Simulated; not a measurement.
A 109-atom cell of C interstitial in fcc Al, charge 0, off equilibrium (a step of a relaxation). The numbers are results of PBE, PAW (plane waves to 420 eV), not measurements. 4×4×4 shifted k-points, no spin polarisation. The relaxation began from host sites. No random moves were made, so the site's symmetry is held. Other starts of this defect can end lower.

```
109
Lattice="12.126 0.000 0.000 0.000 12.126 0.000 0.000 0.000 12.126" Properties=species:S:1:pos:R:3 pbc="T T T"
Al     0.000     0.000     0.000
Al     0.000     2.021     2.021
Al     2.021     0.000     2.021
Al     2.021     2.021     0.000
Al     0.000     0.000     4.042
Al     0.000     2.021     6.063
Al     2.021     0.000     6.063
Al     2.021     2.021     4.042
Al     0.000     0.000     8.084
Al     0.000     2.021    10.105
Al     2.021     0.000    10.105
Al     2.021     2.021     8.084
Al     0.000     4.042     0.000
Al     0.000     6.063     2.021
Al     2.021     4.042     2.021
Al     2.021     6.063     0.000
Al     0.000     4.042     4.042
Al     0.000     6.063     6.063
Al     2.021     4.042     6.063
Al     2.021     6.063     4.042
Al     0.000     4.042     8.084
Al     0.000     6.063    10.105
Al     2.021     4.042    10.105
Al     2.021     6.063     8.084
Al     0.000     8.084     0.000
Al     0.000    10.105     2.021
Al     2.021     8.084     2.021
Al     2.021    10.105     0.000
Al     0.000     8.084     4.042
Al     0.000    10.105     6.063
Al     2.021     8.084     6.063
Al     2.021    10.105     4.042
Al     0.000     8.084     8.084
Al     0.000    10.105    10.105
Al     2.021     8.084    10.105
Al     2.021    10.105     8.084
Al     4.042     0.000     0.000
Al     4.042     2.021     2.021
Al     6.063     0.000     2.021
Al     6.063     2.021     0.000
Al     4.042     0.000     4.042
Al     4.042     2.021     6.063
Al     6.063     0.000     6.063
Al     6.063     2.021     4.042
Al     4.042     0.000     8.084
Al     4.042     2.021    10.105
Al     6.063     0.000    10.105
Al     6.063     2.021     8.084
Al     4.042     4.042     0.000
Al     4.042     6.063     2.021
Al     6.063     4.042     2.021
Al     6.063     6.063     0.000
Al     4.042     4.042     4.042
Al     4.042     6.063     6.063
Al     6.063     4.042     6.063
Al     6.063     6.063     4.042
Al     4.042     4.042     8.084
Al     4.042     6.063    10.105
Al     6.063     4.042    10.105
Al     6.063     6.063     8.084
Al     4.042     8.084     0.000
Al     4.042    10.105     2.021
Al     6.063     8.084     2.021
Al     6.063    10.105     0.000
Al     4.042     8.084     4.042
Al     4.042    10.105     6.063
Al     6.063     8.084     6.063
Al     6.063    10.105     4.042
Al     4.042     8.084     8.084
Al     4.042    10.105    10.105
Al     6.063     8.084    10.105
Al     6.063    10.105     8.084
Al     8.084     0.000     0.000
Al     8.084     2.021     2.021
Al    10.105     0.000     2.021
Al    10.105     2.021     0.000
Al     8.084     0.000     4.042
Al     8.084     2.021     6.063
Al    10.105     0.000     6.063
Al    10.105     2.021     4.042
Al     8.084     0.000     8.084
Al     8.084     2.021    10.105
Al    10.105     0.000    10.105
Al    10.105     2.021     8.084
Al     8.084     4.042     0.000
Al     8.084     6.063     2.021
Al    10.105     4.042     2.021
Al    10.105     6.063     0.000
Al     8.084     4.042     4.042
Al     8.084     6.063     6.063
Al    10.105     4.042     6.063
Al    10.105     6.063     4.042
Al     8.084     4.042     8.084
Al     8.084     6.063    10.105
Al    10.105     4.042    10.105
Al    10.105     6.063     8.084
Al     8.084     8.084     0.000
Al     8.084    10.105     2.021
Al    10.105     8.084     2.021
Al    10.105    10.105     0.000
Al     8.084     8.084     4.042
Al     8.084    10.105     6.063
Al    10.105     8.084     6.063
Al    10.105    10.105     4.042
Al     8.084     8.084     8.084
Al     8.084    10.105    10.105
Al    10.105     8.084    10.105
Al    10.105    10.105     8.084
C      1.010     1.010     3.031
```

Q: Which atoms (counted from 1) feel the largest forces, and how much energy is released by the end of this relaxation?

A: 
```csv
atom,Fx,Fy,Fz,size (eV/Å)
Al2,-2.37,2.37,-2.37,4.11
Al3,2.37,-2.37,-2.37,4.11
Al8,2.37,2.37,2.37,4.11
Al5,-2.37,-2.37,2.37,4.11
```
Relaxation lowers the energy by 1.37 eV.
